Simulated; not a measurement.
theta TaN (0 0 1) on zinc-blende GaAs (1 1 1) (film strained to the substrate, started from cuts of the bulks and a machine-learned relaxation; slabs As16Ga16 and N28Ta21, which can lie off the formulas)

A periodic stack without vacuum, theta TaN (0 0 1) on zinc-blende GaAs (1 1 1) (film strained to the substrate, started from cuts of the bulks and a machine-learned relaxation; slabs As16Ga16 and N28Ta21, which can lie off the formulas): substrate slab As16Ga16, film N28Ta21, surface cells [[-2, 2], [-2, 0]] and [[-3, -1], [-2, -3]], film strained by +4.1 and +4.1 %, outermost planes As/Ga and N/N as cut, which need not be the usual terminations and can put a slab off its formula.

The start was prepared with a machine-learned potential, and the result is one local minimum, with the in-plane cell held and forces under 0.04 eV/Å; the film can end far from its bulk form. Here one of the four outermost As atoms has left the GaAs slab and sits on three N atoms of the film. The other three bond to no film atom, so this interface is largely open, and its height of 1.15 Å is that of the detached As atom alone.

Level of theory: PBE (plane waves to 420 eV, PAW). Spin–orbit coupling is left out; the runs are not spin-polarised; PBE gaps are too small against experiment. Its k-point mesh 4×4×1, Fermi–Dirac width 0.05 eV.

| Property | Result |
|---|---|
| interface area | 57.2 Å² |
| period | 25.19 Å |
| heights between the nearest atoms of the two slabs at the two interfaces | 0.95 and 1.15 Å |
| Ga–N contacts across the interfaces within 1.22 times the sum of covalent radii | 12, mean 2.07 Å |
| Ga–Ta contacts across the interfaces within 1.22 times the sum of covalent radii | 8, mean 2.87 Å |
| As–Ta contacts across the interfaces within 1.22 times the sum of covalent radii | 3, mean 3.00 Å |
| As–N contacts across the interfaces within 1.22 times the sum of covalent radii | 3, mean 1.93 Å |

```
CELL_PARAMETERS angstrom
      8.12447     0.00062     0.13478
      4.06288     7.03691    -0.00356
     -0.94432    -2.59502    25.20608
ATOMIC_POSITIONS crystal
  As 0.84965 0.85576 0.07070
  As 0.48780 0.82979 0.98041
  As 0.84892 0.16179 0.06967
  As 0.54289 0.16214 0.07029
  As 0.56559 0.43636 0.20782
  As 0.06039 0.44491 0.19364
  As 0.56317 0.95303 0.20692
  As 0.05143 0.95324 0.20787
  As 0.20131 0.17972 0.33491
  As 0.71166 0.16074 0.33919
  As 0.20898 0.66356 0.33693
  As 0.70855 0.66636 0.33514
  As 0.86548 0.86539 0.46925
  As 0.34340 0.90816 0.46895
  As 0.84680 0.39225 0.46576
  As 0.36281 0.38496 0.46981
  Ga 0.89341 0.25831 0.16470
  Ga 0.40981 0.25924 0.16480
  Ga 0.89307 0.77819 0.16518
  Ga 0.39542 0.77510 0.19711
  Ga 0.54220 0.98948 0.30512
  Ga 0.04907 0.98666 0.30617
  Ga 0.54767 0.48319 0.30618
  Ga 0.04411 0.49021 0.29525
  Ga 0.19977 0.70599 0.43579
  Ga 0.68367 0.71283 0.43329
  Ga 0.18991 0.21828 0.43284
  Ga 0.69792 0.19554 0.43760
  Ga 0.79688 0.45455 0.56099
  Ga 0.39379 0.39166 0.56664
  Ga 0.90608 0.79488 0.56175
  Ga 0.27033 0.06204 0.56463
  N  0.02546 0.28829 0.60681
  N  0.58934 0.43723 0.60514
  N  0.87447 0.00555 0.61254
  N  0.42669 0.16745 0.60434
  N  0.74099 0.71959 0.60698
  N  0.30091 0.88117 0.61215
  N  0.15924 0.58823 0.60786
  Ta 0.19381 0.37277 0.65947
  Ta 0.77246 0.50675 0.66204
  Ta 0.05078 0.07653 0.65909
  Ta 0.63100 0.21729 0.65771
  Ta 0.91867 0.79037 0.66335
  Ta 0.49535 0.92949 0.65803
  Ta 0.34460 0.65945 0.65849
  N  0.00210 0.34018 0.71747
  N  0.57317 0.48284 0.71667
  N  0.85810 0.05484 0.71850
  N  0.43056 0.19769 0.71621
  N  0.71665 0.76763 0.71787
  N  0.28885 0.91157 0.71779
  N  0.14630 0.62616 0.71812
  Ta 0.18554 0.41061 0.77383
  Ta 0.75525 0.55373 0.77398
  Ta 0.04085 0.12621 0.77374
  Ta 0.61313 0.26698 0.77304
  Ta 0.90036 0.83951 0.77487
  Ta 0.47105 0.98115 0.77300
  Ta 0.32873 0.69697 0.77321
  N  0.98365 0.38447 0.82692
  N  0.55915 0.52268 0.82880
  N  0.84314 0.10116 0.82826
  N  0.42080 0.23737 0.82638
  N  0.70426 0.81591 0.82932
  N  0.26748 0.96127 0.82896
  N  0.13135 0.67322 0.82699
  Ta 0.16757 0.46052 0.89438
  Ta 0.75444 0.58541 0.88788
  Ta 0.02541 0.16677 0.89065
  Ta 0.60298 0.31607 0.89025
  Ta 0.87655 0.89284 0.89103
  Ta 0.45443 0.04251 0.88741
  Ta 0.29762 0.74307 0.88766
  N  0.97604 0.42260 0.93119
  N  0.53524 0.60148 0.93451
  N  0.82818 0.14173 0.93208
  N  0.40109 0.28728 0.93069
  N  0.66189 0.84959 0.93484
  N  0.28710 0.97822 0.93467
  N  0.11148 0.71346 0.93132
```
